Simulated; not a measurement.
**A computed series for Pb: response to strain**

Take Pb in the fcc (Cu type) structure (space group Fm-3m, No. 225; a = 5.040 Å; relaxed with 0.1 eV smearing) as the base. Axes: x, y, z lie along the cube axes.

Strains are applied to the cell and any free atomic positions relax.

Method: DFT with PBE, PAW potentials and a 420 eV plane-wave cutoff, scalar-relativistic without spin-orbit coupling.

Candidates:
(a) uniaxial strain ε_zz = −1.50 %
(b) uniaxial strain ε_zz = +3.00 %
(c) uniaxial strain ε_zz = +2.50 %

Notes on the quantities. energy relative to the base: free energy F.

Q: Order them by energy relative to the base, lowest first.

A: (a) uniaxial strain ε_zz = −1.50 % (+1.1 meV/atom), (c) uniaxial strain ε_zz = +2.50 % (+2.8 meV/atom), (b) uniaxial strain ε_zz = +3.00 % (+4.0 meV/atom)

Stability against distortions was not tested.
